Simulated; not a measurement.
Take BAs in the zinc blende structure (space group F-43m, No. 216; a = 4.7839 Å) as the base. Axes: x, y, z lie along the cube axes.

Structures relaxed with r2SCAN (PAW; 500 eV plane waves; spin-orbit coupling left out).

Base:

Simulated powder pattern, Cu Kα1, λ = 1.54056 Å (kinematic, ideal powder, no thermal factors, no anomalous dispersion; the 10 strongest lines at most, above 2 %, up to 2θ = 90°):

```
2θ (°)  I/Imax (%)    hkl
------  ----------  -----
32.39          100  (111)
37.57           40  (200)
54.18           40  (220)
64.56           40  (311)
67.80          9.5  (222)
80.19          6.3  (400)
89.15           17  (331)
```

The change: compressive biaxial strain of 2.16 % in the plane normal to [001], as in epitaxy on a mismatched substrate; the out-of-plane cell vector and the atoms relax.

Q: Where do the lines fall after the change?

A: 
Simulated powder pattern, Cu Kα1, λ = 1.54056 Å (kinematic, ideal powder, no thermal factors, no anomalous dispersion; the 10 strongest lines at most, above 2 %, up to 2θ = 90°):

| 2θ (°) | d (Å) | I/Imax (%) | hkl |
|---|---|---|---|
| 32.77 | 2.730 | 100 | (111) |
| 37.19 | 2.416 | 14 | (020) |
| 38.43 | 2.340 | 26 | (200) |
| 54.55 | 1.681 | 27 | (220) |
| 55.48 | 1.655 | 13 | (202) |
| 64.27 | 1.448 | 14 | (131) |
| 65.95 | 1.415 | 26 | (311) |
| 68.70 | 1.365 | 9.5 | (222) |
| 82.34 | 1.170 | 4.0 | (400) |
| 89.96 | 1.090 | 11 | (331) |

The indices refer to the base's conventional cell with its axes reordered: after the change, the second index belongs to the normal of the strained plane (the base's z axis), the first and third to the two in-plane axes; one index is shown for lines that coincide. The space group is now I-4m2 (No. 119).

No phonon test of stability was made.
